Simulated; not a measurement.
Structure of molten Ba$_{12}$Zr$_{12}$O$_{36}$ (periodic cell): The frame is taken from the liquid, at a set temperature of 3000 K (mean kinetic temperature of the stretch 2926 K), run with the CHGNet potential and a short-range wall. O atoms were pushed apart under 1.9 Å during the dynamics, to hinder bonds among them. The volume is set by the preparation, not predicted. It is a model cell: composition and starting density were chosen by hand, and all elements were melted together. The stretch lasted under a few ps.

```yaml
crystal:
  lattice:
    - [9.94702, 0.00000, 0.00000]
    - [0.00000, 9.94702, 0.00000]
    - [0.00000, 0.00000, 9.94702]
  atoms:
    - { symbol: Ba, position: [0.86490, 0.88132, 0.97328] }
    - { symbol: Ba, position: [0.37388, 0.37484, 0.70959] }
    - { symbol: Ba, position: [0.74960, 0.40478, 0.75769] }
    - { symbol: Ba, position: [0.33319, 0.01674, 0.16592] }
    - { symbol: Ba, position: [0.61760, 0.72879, 0.65599] }
    - { symbol: Ba, position: [0.95458, 0.99277, 0.30184] }
    - { symbol: Ba, position: [0.09722, 0.54562, 0.79722] }
    - { symbol: Ba, position: [0.37328, 0.37926, 0.05711] }
    - { symbol: Ba, position: [0.92263, 0.54659, 0.43719] }
    - { symbol: Ba, position: [0.71695, 0.08632, 0.57042] }
    - { symbol: Ba, position: [0.22980, 0.31966, 0.36594] }
    - { symbol: Ba, position: [0.61275, 0.78209, 0.34480] }
    - { symbol: Zr, position: [0.96393, 0.85587, 0.63332] }
    - { symbol: Zr, position: [0.73862, 0.27027, 0.12027] }
    - { symbol: Zr, position: [0.01711, 0.25138, 0.01214] }
    - { symbol: Zr, position: [0.47251, 0.72512, 0.98771] }
    - { symbol: Zr, position: [0.36733, 0.02899, 0.61999] }
    - { symbol: Zr, position: [0.02771, 0.15378, 0.67767] }
    - { symbol: Zr, position: [0.78442, 0.57121, 0.10645] }
    - { symbol: Zr, position: [0.17986, 0.94623, 0.89266] }
    - { symbol: Zr, position: [0.53363, 0.06672, 0.93463] }
    - { symbol: Zr, position: [0.56839, 0.29531, 0.39302] }
    - { symbol: Zr, position: [0.18060, 0.65906, 0.13453] }
    - { symbol: Zr, position: [0.25916, 0.68522, 0.45058] }
    - { symbol: O, position: [0.67632, 0.35037, 0.54096] }
    - { symbol: O, position: [0.94534, 0.28521, 0.52832] }
    - { symbol: O, position: [0.52614, 0.60050, 0.83105] }
    - { symbol: O, position: [0.00957, 0.20367, 0.20087] }
    - { symbol: O, position: [0.55956, 0.92932, 0.09899] }
    - { symbol: O, position: [0.13392, 0.40264, 0.09302] }
    - { symbol: O, position: [0.80182, 0.62591, 0.91687] }
    - { symbol: O, position: [0.16272, 0.89694, 0.10830] }
    - { symbol: O, position: [0.52994, 0.27242, 0.17508] }
    - { symbol: O, position: [0.58115, 0.24487, 0.94886] }
    - { symbol: O, position: [0.95952, 0.23683, 0.84321] }
    - { symbol: O, position: [0.01154, 0.78692, 0.83048] }
    - { symbol: O, position: [0.29679, 0.12718, 0.96034] }
    - { symbol: O, position: [0.35451, 0.71965, 0.18043] }
    - { symbol: O, position: [0.42775, 0.85211, 0.54056] }
    - { symbol: O, position: [0.71606, 0.14144, 0.31816] }
    - { symbol: O, position: [0.47643, 0.13473, 0.74505] }
    - { symbol: O, position: [0.12516, 0.77830, 0.54663] }
    - { symbol: O, position: [0.15942, 0.56784, 0.34503] }
    - { symbol: O, position: [0.81031, 0.85969, 0.46820] }
    - { symbol: O, position: [0.28441, 0.59481, 0.60792] }
    - { symbol: O, position: [0.29915, 0.59935, 0.95978] }
    - { symbol: O, position: [0.60354, 0.66783, 0.15375] }
    - { symbol: O, position: [0.36741, 0.86345, 0.88219] }
    - { symbol: O, position: [0.17690, 0.26936, 0.64076] }
    - { symbol: O, position: [0.97631, 0.00795, 0.79456] }
    - { symbol: O, position: [0.19251, 0.97826, 0.68028] }
    - { symbol: O, position: [0.86908, 0.39162, 0.03262] }
    - { symbol: O, position: [0.44701, 0.46770, 0.40481] }
    - { symbol: O, position: [0.65302, 0.94823, 0.81195] }
    - { symbol: O, position: [0.41523, 0.17924, 0.47497] }
    - { symbol: O, position: [0.74042, 0.42925, 0.27163] }
    - { symbol: O, position: [0.97391, 0.01218, 0.52256] }
    - { symbol: O, position: [0.97868, 0.71442, 0.18501] }
    - { symbol: O, position: [0.86652, 0.65470, 0.68325] }
    - { symbol: O, position: [0.86335, 0.12769, 0.03178] }
```

Computed with PBE, scalar-relativistic without spin-orbit coupling (plane waves to 420 eV, PAW). Sampling: the zone centre alone; Fermi-Dirac width 0.1 eV; no spin polarisation.

Question: What static pressure (without the ions' kinetic part) does the frame have on this sampling and cutoff?

Answer: 8.17 GPa

Question: Give the DFT forces beside those of the CHGNet potential, and the mean absolute difference of the components.

Answer: 
| atom | Fx | Fy | Fz | Fx CHGNet | Fy CHGNet | Fz CHGNet |
|---|---|---|---|---|---|---|
| Ba1 | -2.80 | -0.08 | 1.78 | -2.96 | -0.06 | 1.63 |
| Ba2 | 1.83 | 0.76 | -0.49 | 1.92 | 0.90 | -0.26 |
| Ba3 | 0.79 | 0.70 | 1.34 | 0.40 | 0.63 | 1.46 |
| Ba4 | 2.33 | 1.10 | 4.62 | 3.08 | 1.73 | 4.76 |
| Ba5 | 0.61 | -0.20 | 1.36 | 0.58 | -0.14 | 1.35 |
| Ba6 | -0.51 | -0.14 | -2.50 | -0.44 | -0.63 | -2.74 |
| Ba7 | -1.16 | 1.03 | -0.46 | -0.94 | 0.82 | -0.27 |
| Ba8 | 0.46 | 0.45 | -1.04 | 0.10 | 0.87 | -1.46 |
| Ba9 | -0.78 | -1.09 | 0.42 | -0.88 | -0.93 | 0.37 |
| Ba10 | 0.48 | 0.11 | 0.00 | 0.07 | 0.09 | 0.39 |
| Ba11 | -2.05 | 0.20 | 0.38 | -1.89 | 0.15 | 0.44 |
| Ba12 | -0.93 | 1.54 | -0.16 | -1.20 | 1.70 | 0.07 |
| Zr13 | -0.33 | -4.05 | 1.42 | -0.51 | -4.02 | 1.93 |
| Zr14 | -1.88 | -4.24 | 3.69 | -2.62 | -3.90 | 3.07 |
| Zr15 | 4.59 | 1.81 | 6.39 | 5.03 | 1.16 | 6.55 |
| Zr16 | 0.49 | -1.54 | -0.03 | 0.64 | -1.45 | 0.14 |
| Zr17 | 1.24 | 0.32 | -1.58 | 1.33 | -0.06 | -1.87 |
| Zr18 | 0.28 | 3.36 | -5.45 | 0.43 | 2.56 | -5.09 |
| Zr19 | 1.82 | 2.25 | -0.92 | 1.02 | 2.18 | -0.45 |
| Zr20 | -0.15 | -1.42 | -1.01 | -0.58 | -0.59 | -0.45 |
| Zr21 | 0.52 | -3.83 | -2.26 | -0.14 | -4.45 | -2.02 |
| Zr22 | 0.15 | 2.51 | -2.66 | -0.01 | 1.84 | -2.91 |
| Zr23 | -2.72 | -1.09 | -0.45 | -2.80 | -0.87 | -0.54 |
| Zr24 | 4.51 | 1.72 | 1.90 | 5.00 | 2.91 | 1.29 |
| O25 | -0.58 | 0.01 | 0.92 | 0.08 | 0.31 | 1.56 |
| O26 | -0.32 | -0.16 | 1.72 | -0.37 | 0.14 | 1.25 |
| O27 | -0.10 | 0.07 | 1.84 | -0.02 | -0.60 | 1.61 |
| O28 | 1.36 | -0.44 | 2.30 | 1.04 | -0.45 | 2.93 |
| O29 | -0.77 | 0.19 | -1.40 | -0.16 | -0.08 | -1.13 |
| O30 | 0.77 | 2.27 | -0.54 | 0.89 | 2.77 | -0.07 |
| O31 | -0.95 | -1.08 | 3.20 | -0.70 | -0.84 | 2.77 |
| O32 | -2.31 | -1.75 | -3.15 | -3.34 | -2.53 | -3.14 |
| O33 | 0.61 | -0.63 | 2.62 | 1.01 | -1.34 | 2.96 |
| O34 | 2.91 | 2.77 | -0.41 | 3.33 | 3.80 | -0.16 |
| O35 | -1.95 | 2.36 | -6.55 | -2.54 | 2.56 | -8.26 |
| O36 | 4.78 | -1.20 | 0.60 | 4.97 | -0.65 | 0.42 |
| O37 | -1.58 | -0.64 | -0.89 | -1.10 | -0.37 | -1.37 |
| O38 | 0.35 | 0.95 | 1.66 | 0.93 | 0.87 | 1.80 |
| O39 | -0.43 | 1.02 | -1.09 | -0.19 | 0.96 | -1.00 |
| O40 | -0.50 | 0.66 | -0.14 | -0.35 | 0.52 | -0.61 |
| O41 | -0.74 | -0.59 | -1.11 | -0.46 | -0.34 | -1.21 |
| O42 | -1.95 | 0.33 | -1.04 | -2.30 | 0.50 | -0.74 |
| O43 | -1.13 | -1.21 | -2.90 | -1.68 | -1.99 | -3.61 |
| O44 | -1.16 | -1.97 | 1.13 | -1.05 | -2.21 | 1.00 |
| O45 | 0.18 | -1.96 | 1.58 | 0.28 | -2.52 | 2.24 |
| O46 | -1.39 | 1.37 | 0.95 | -1.71 | 1.16 | 0.73 |
| O47 | 1.60 | -2.10 | -3.19 | 2.11 | -2.76 | -3.62 |
| O48 | -0.79 | 1.31 | -0.14 | -0.67 | 1.28 | -0.32 |
| O49 | 2.79 | 0.42 | 0.27 | 2.66 | 0.73 | 0.15 |
| O50 | -0.32 | -1.31 | 0.87 | -0.29 | -2.07 | 1.03 |
| O51 | -0.27 | 0.79 | 1.41 | -0.88 | 0.86 | 1.45 |
| O52 | -1.19 | 1.74 | -0.33 | -0.88 | 2.33 | -0.60 |
| O53 | -0.14 | -0.85 | -0.35 | -0.39 | -0.56 | -0.28 |
| O54 | -0.18 | 0.02 | 0.40 | -0.11 | 0.28 | 0.40 |
| O55 | -0.19 | -1.56 | 0.25 | -0.08 | -1.28 | 0.32 |
| O56 | 0.10 | 0.44 | -1.91 | 0.53 | 0.61 | -1.84 |
| O57 | 1.28 | 3.33 | 2.14 | 1.42 | 4.04 | 2.17 |
| O58 | -1.36 | -1.78 | -0.77 | -1.59 | -1.65 | -0.47 |
| O59 | 0.39 | -0.14 | -2.96 | 0.29 | -0.66 | -3.09 |
| O60 | -3.61 | -0.85 | 0.75 | -3.32 | -1.26 | 1.36 |
(forces in eV/Å)
Mean absolute difference 0.324 eV/Å against an r.m.s. DFT component of 1.84 eV/Å.
